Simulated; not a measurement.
# BaMg₂P₂ (P-3m1, No. 164, 5 atoms in the cell; start mp-8278)

The numbers are results of r²SCAN (plane waves, PAW), not measurements.

Run with plane-wave cutoff 560 eV, 12×12×6 k mesh (along the axes of the cell as run), Fermi–Dirac smearing 0.01 eV, scalar-relativistic PAW data made under PBE.

Cell (relaxed with PBEsol):

```
CELL_PARAMETERS angstrom
      4.34227     0.00000     0.00000
     -2.17114     3.76052     0.00000
      0.00000     0.00000     7.50119
ATOMIC_POSITIONS crystal
  Ba 0.00000 0.00000 0.00000
  Mg 0.66667 0.33333 0.37600
  Mg 0.33333 0.66667 0.62400
  P  0.66667 0.33333 0.72647
  P  0.33333 0.66667 0.27353
```

| Item | Result |
|---|---|
| band gap | 1.51 eV |
| smallest direct gap on the k points sampled | 2.12 eV |
| direct gap at Γ | 2.57 eV |

Note: cell and atoms aren't relaxed at this level (largest force component 0.20 eV/Å, pressure 1.4 GPa).

Spin–orbit coupling is not included.

The computed numbers hold no vibrational or temperature effects.

It cost roughly 60 core-seconds of CPU time.

A start named mp-… is a Materials Project structure, which need not be a measured phase.

The program is an electronic-structure code.
